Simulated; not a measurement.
# A computed series for CdGa2Se4: response to strain

Base system: CdGa$_{2}$Se$_{4}$ (space group I-4, No. 82; a = 5.868 Å, c = 10.979 Å). Axes: x, y, z lie along a, b, c of the conventional cell.

Strains are applied to the cell and any free atomic positions relax.

The values are results of PBE/PAW, no spin-orbit coupling, not measurements.

Notes on the quantities. pressure: mean of the normal stresses, compression positive.

| variant | electron mass | pressure | width of the top valence band | volume per atom |
|---|---|---|---|---|
| base | 0.17 mₑ along c, 0.13 mₑ across (at Γ) | -0.01 GPa | 0.69 eV | 27.00 Å³ |
| uniaxial strain ε_zz = +0.75 % | 0.17 mₑ along z, 0.13 mₑ across (at Γ) | -0.25 GPa | 0.67 eV | 27.21 Å³ |
| uniaxial strain ε_zz = +1.50 % | 0.17 mₑ along z, 0.13 mₑ across (at Γ) | -0.49 GPa | 0.65 eV | 27.41 Å³ |
| uniaxial strain ε_zz = +2.25 % | 0.16 mₑ along z, 0.13 mₑ across (at Γ) | -0.71 GPa | 0.63 eV | 27.61 Å³ |
| uniaxial strain ε_zz = +3.00 % | 0.16 mₑ along z, 0.13 mₑ across (at Γ) | -0.93 GPa | 0.61 eV | 27.81 Å³ |

The levels and masses belong to the bands next to the band gap. Effective masses come from finite differences of ±0.01 Å⁻¹. Whether these cells are dynamically stable was not tested.
